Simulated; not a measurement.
Consider HgSe in the zinc blende structure (space group F-43m, No. 216).

```yaml
crystal:
  lattice:
    - [0.00000, 3.12999, 3.12999]
    - [3.12999, 0.00000, 3.12999]
    - [3.12999, 3.12999, 0.00000]
  atoms:
    - { symbol: Hg, position: [0.00000, 0.00000, 0.00000] }
    - { symbol: Se, position: [0.75000, 0.75000, 0.75000] }
```

Cartesian axes are those of the cell as printed.

Level of theory: PBE, scalar-relativistic without spin-orbit coupling.

Strains are applied to the cell and any free atomic positions relax; under biaxial strain the out-of-plane vector relaxes too.

One change was made to it. Results:

```csv
quantity,base,after
volume per atom,30.66 Å³,30.82 Å³
"pressure (mean of the normal stresses, compression positive)",0.0 GPa,-0.2 GPa
```

Q: Which change produced these results?
(A) biaxial strain −0.83 %, plane normal [111], relaxed out of plane
(B) biaxial strain +0.83 %, plane normal [111], relaxed out of plane
(C) biaxial strain +1.67 %, plane normal [111], relaxed out of plane
(D) biaxial strain −2.08 %, plane normal [111], relaxed out of plane
(E) biaxial strain +0.42 %, plane normal [111], relaxed out of plane

A: E, biaxial strain +0.42 %, plane normal [111], relaxed out of plane. For comparison, the volume per atom in the other runs: biaxial strain −2.08 %, plane normal [111], relaxed out of plane gives 29.91 Å³; biaxial strain +0.83 %, plane normal [111], relaxed out of plane gives 30.97 Å³; biaxial strain +1.67 %, plane normal [111], relaxed out of plane gives 31.29 Å³; biaxial strain −0.83 %, plane normal [111], relaxed out of plane gives 30.36 Å³.

No phonon test of stability was made. All final runs are without spin polarisation.
